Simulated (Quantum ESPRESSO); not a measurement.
# Convergence study of the k-point mesh for Ge (R-3m, 2 atoms in the cell)

```
CELL_PARAMETERS angstrom
      0.00000     2.84314     2.84314
      2.84314     0.00000     2.84314
      2.84314     2.84314     0.00000
ATOMIC_POSITIONS crystal
  Ge 0.00508 0.00508 0.00508
  Ge 0.25000 0.25000 0.25000
```

Level of theory: PBE, PSlibrary ultrasoft (PBE) pseudopotentials (plane waves; Quantum ESPRESSO 7.5).

Base settings: ecutwfc = 30 Ry; ecutrho = 180 Ry; occupations = smearing; smearing = fd; degauss = 0.000734986 Ry; potentials = {Ge: Ge.pbe-n-rrkjus_psl.1.0.0.UPF}; K_POINTS = automatic 8 8 8 0 0 0; conv_thr = 1e-10 Ry; mixing_beta = 0.5.

The second cell is the first with its lattice scaled by 0.98.

Only quantities that move along the ladder and can be compared are tabulated.

The count of work is k-points × plane waves × bands × iterations; it is no time. Core times come from one kind of shared machine, to one figure; runs under 30 s give none.

The starting cell has typed, rounded lattice constants, without a prior relaxation at this level. Its lattice was rescaled by up to half a per cent. One atom was moved a little off its site on purpose.

```tsv
K_POINTS	free energy less the last step's (meV/atom)	energy of the compressed cell less the first (meV/atom)	pressure (GPa)	largest difference of a force vector from the last step's (eV/Å)	count of work / last	core time / last (rough)
automatic 2 2 2 0 0 0	1470.80	110.97	17.22	0.771	0.0016	–
automatic 3 3 3 0 0 0	386.10	59.30	6.19	0.124	0.0018	–
automatic 4 4 4 0 0 0	130.25	48.74	4.20	0.145	0.0034	–
automatic 6 6 6 0 0 0	22.56	44.94	3.13	0.042	0.0097	–
automatic 8 8 8 0 0 0	5.59	44.91	2.97	0.016	0.020	–
automatic 9 9 9 0 0 0	3.06	44.99	2.94	0.008	0.026	–
automatic 11 11 11 0 0 0	1.03	45.16	2.93	0.004	0.044	–
automatic 16 16 16 0 0 0	0.11	45.31	2.92	0.001	0.13	0.2
automatic 20 20 20 0 0 0	0.02	45.33	2.92	0.000	0.24	0.4
automatic 24 24 24 0 0 0	0.01	45.34	2.92	0.000	0.40	0.5
automatic 30 30 30 0 0 0	0.00	45.34	2.92	0.000	0.76	0.8
automatic 33 33 33 0 0 0	0.00	45.34	2.92	0.000	1.0	1
```

Coarsest K_POINTS that holds the forces within 0.02 eV/Å of the last step, with all finer ones: automatic 8 8 8 0 0 0, at 0.020 of the last step's count of work; the step before is off by 0.042 eV/Å.

Coarsest K_POINTS that holds the free energy within 5 meV/atom of the last step, with all finer ones: automatic 9 9 9 0 0 0, at 0.026 of the last step's count of work; the step before is off by 5.6 meV/atom.

Coarsest K_POINTS that holds the energy of the compressed cell less the first within 0.2 meV/atom of the last step, with all finer ones: automatic 11 11 11 0 0 0, at 0.044 of the last step's count of work; the step before is off by 0.35 meV/atom.

The energy difference between the two cells stays within 1 meV/atom of the last step's from automatic 6 6 6 0 0 0 on, the total only from automatic 16 16 16 0 0 0 on: much of the error is common to both cells and cancels.
